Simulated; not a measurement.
# (V,Cr)2AlC: AlCrVC

A 16-atom cell of (V,Cr)2AlC started in the 211 MAX phase structure, site fractions V 0.500, Cr 0.500, short-range order 0.00 in the first shell of the mixed sites (0 is random, a negative value favours unlike neighbours), space group Pm at the end.

The mixing enthalpy is taken against the end members in the 211 MAX phase type (which need not be the stable form of AlV2C and AlCr2C), relaxed in the same cell and mesh.

All values below come from PBE (plane waves to 420 eV, PAW). No spin–orbit coupling; the runs are not spin-polarised. Its k-point mesh 10×6×3, Fermi–Dirac width 0.05 eV.

| Property | Value |
|---|---|
| volume per atom | 11.55 Å³ |
| Al–Cr bonds | 2.684 Å on average, from 2.651 to 2.712 (12) |
| C–Cr bonds | 1.971 Å on average, from 1.955 to 1.984 (12) |
| Al–V bonds | 2.719 Å on average, from 2.689 to 2.747 (12) |
| C–V bonds | 2.003 Å on average, from 1.993 to 2.017 (12) |
| mixing enthalpy per site of the mixed sublattice | 8 meV |
| departure of the mean lattice parameter from Vegard's line | under 0.15 %, inside the noise of the relaxations |

```yaml
crystal:
  lattice:
    - [2.87862, 0.00000, 0.00000]
    - [0.00000, 4.98312, -0.00099]
    - [0.00000, -0.00252, 12.87946]
  atoms:
    - { symbol: Cr, position: [0.00000, 0.33353, 0.08652] }
    - { symbol: Cr, position: [0.50000, 0.83399, 0.08491] }
    - { symbol: V, position: [0.50000, 0.16709, 0.91726] }
    - { symbol: V, position: [0.00000, 0.66590, 0.91635] }
    - { symbol: Cr, position: [0.50000, 0.16736, 0.58271] }
    - { symbol: V, position: [0.00000, 0.66634, 0.58419] }
    - { symbol: V, position: [0.00000, 0.33360, 0.41307] }
    - { symbol: Cr, position: [0.50000, 0.83274, 0.41484] }
    - { symbol: Al, position: [0.00000, 0.32955, 0.74727] }
    - { symbol: Al, position: [0.50000, 0.83662, 0.74946] }
    - { symbol: Al, position: [0.50000, 0.16166, 0.24710] }
    - { symbol: Al, position: [0.00000, 0.67159, 0.24907] }
    - { symbol: C, position: [0.00000, 0.00011, 0.00476] }
    - { symbol: C, position: [0.50000, 0.49998, 0.00521] }
    - { symbol: C, position: [0.00000, 0.00001, 0.49868] }
    - { symbol: C, position: [0.50000, 0.49993, 0.49860] }
```
